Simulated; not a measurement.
Start from BiOF (space group P4/nmm, No. 129; a = 3.970 Å, c = 5.744 Å). Axes: x, y, z lie along a, b, c of the conventional cell.

Modification: uniaxial strain ε_zz = +0.80 %, all other strain components held at zero, atoms relaxed at fixed cell.

Levels (PAW): PBEsol (420 eV, spin-orbit coupling left out); PBEsol+SOC (420 eV, with spin-orbit coupling).

The geometry is relaxed with PBEsol.

```
Quantity                       Result
--------------------------  ---------
PBEsol pressure             -0.93 GPa
PBEsol smallest direct gap    3.04 eV
PBEsol band gap               2.59 eV
```

Q: How does going to PBEsol+SOC change the pressure, smallest direct gap and band gap?

A: The pressure goes up by 0.52 GPa (-0.93 GPa → -0.41 GPa); the smallest direct gap shrinks by 0.421 eV to 2.61 eV; the band gap falls by 0.44 eV, from 2.59 eV to 2.15 eV.

Single points use the geometry relaxed with PBEsol. The spin-orbit shifts are approximate. Spin-orbit coupling, missing from the scalar runs, can matter with Bi. Whether these cells are dynamically stable was not tested. The base started in Pmn2_1 and relaxed to P4/nmm at this level.
